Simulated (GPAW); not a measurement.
Worked example: self-consistent single point of InCuS₂ (I-42d, 8 atoms in the cell) in GPAW.

Level of theory: PBEsol, GPAW PAW datasets PBEsol (made by gpaw-setup) (plane waves; GPAW).

```
InCuS2
1.0
   -2.81182     2.81182     5.66711
    2.81182    -2.81182     5.66711
    2.81182     2.81182    -5.66711
In Cu S
2 2 4
Direct
  0.50000   0.50000   0.00000
  0.25000   0.75000   0.50000
  0.75000   0.25000   0.50000
  0.00000   0.00000   0.00000
  0.87500   0.90380   0.52880
  0.09620   0.62500   0.97120
  0.37500   0.34620   0.47120
  0.65380   0.12500   0.02880
```

Reference input (self-consistent single point, DFT PBE, plane waves, GPAW PAW datasets PBE (gpaw-data 1.0.1)): mode = pw; ecut = 800 eV; xc = PBE; kpts = 4 4 4; mesh shift (steps) = 0 0 0; occupations.name = methfessel-paxton; occupations.width = 0.136 eV; occupations.order = 0; nbands = -12; convergence.density = 1e-05 e/electron; symmetry.symmorphic = false; symmetry.tolerance = 0.0005. This run's input differs from it in these lines:

```diff
@@ -19,3 +19,3 @@
 calc = GPAW(mode={'name': 'pw', 'ecut': 800},
-            xc='PBE',
+            xc='PBEsol',
             kpts={'size': (4, 4, 4), 'gamma': True},
```

Its files differ too (potentials: GPAW PAW datasets PBEsol (made by gpaw-setup)).

Log, with long lists cut:

```
     iter     time        total  log10-change:
                         energy   eigst   dens
iter:   1 --:--:--   -38.308317
iter:   2 --:--:--   -37.743902   -1.17  -1.25
iter:   3 --:--:--   -36.671860   -1.17  -1.27
iter:   4 --:--:--   -36.427454   -1.94  -1.39
iter:   5 --:--:--   -36.511515   -1.55  -1.53
iter:   6 --:--:--   -36.403980   -2.87  -1.73
iter:   7 --:--:--   -36.290615   -2.14  -2.19
iter:   8 --:--:--   -36.292280   -3.68  -2.55
iter:   9 --:--:--   -36.288242c  -3.47  -2.71
iter:  10 --:--:--   -36.288173c  -3.93  -3.14
iter:  11 --:--:--   -36.288066c  -5.45  -3.16
iter:  12 --:--:--   -36.289613c  -3.74  -3.19
iter:  13 --:--:--   -36.287892c  -3.93  -3.23
   [... 3 lines left out ...]
iter:  17 --:--:--   -36.287904c  -5.74  -4.03
iter:  18 --:--:--   -36.287899c  -6.21  -4.17
iter:  19 --:--:--   -36.287906c  -6.30  -4.19
iter:  20 --:--:--   -36.287899c  -6.53  -4.29
iter:  21 --:--:--   -36.287899c  -8.39c -4.59
iter:  22 --:--:--   -36.287898c  -7.36  -4.72
iter:  23 --:--:--   -36.287898c  -8.70c -5.39c
Converged after 23 iterations.

Dipole moment: (3.262584, -3.262584, 0.000000) |e|*Ang

Energy contributions relative to reference atoms: (reference = -453134.976745)

Kinetic:        +19.971470
Potential:      -25.146549
External:        +0.000000
XC:             -31.919484
Entropy (-ST):   -0.004411
Local:           +0.808870
SIC:             +0.000000
--------------------------
Free energy:    -36.290104
Extrapolated:   -36.287898

Showing only first 2 kpts
 Kpt  Band  Eigenvalues  Occupancy
  0    34      4.75457    1.51680
  0    35      4.75457    1.51680
  0    36      4.77737    1.35736
  0    37      6.79829    0.00000

  1    34      4.31263    2.00000
  1    35      4.63644    1.94634
  1    36      6.07267    0.00000
  1    37      6.84880    0.00000

Fermi level: 4.82200

No gap
   [... lines left out ...]
  2 Cu    0.00000    0.00000    0.00000
  3 Cu    0.00000    0.00000    0.00000
  4 S    -0.02933   -0.00000    0.00000
  5 S    -0.00000    0.02933   -0.00000
  6 S     0.02933    0.00000    0.00000
  7 S     0.00000   -0.02933   -0.00000

Stress tensor:
     0.029222     0.000000    -0.000000
     0.000000     0.029222    -0.000000
    -0.000000    -0.000000     0.029465
Stress (GPa, Voigt): [ 4.6819  4.6819  4.7208 -0.     -0.      0.    ]
```

The run converged in 23 iterations. GPAW prints stress with tension positive. Against the reference run the pressure goes from -1.52 to -4.69 GPa and the largest force goes from 0.074 to 0.029 eV/Å.

The starting cell comes from a database of computed structures (which also holds hypothetical and non-ambient phases and stackings), without a prior relaxation at this level. Its lattice was rescaled by a random factor within 2.5 % of one. Spin polarisation is off. With a pressure of about -5 GPa the cell is away from its equilibrium volume at this level. The run gives no clean gap (levels at the Fermi energy touch, overlap or are partly filled at this smearing), which alone does not show that the compound is a metal.

Cost on one core of a shared machine: roughly 7 min.
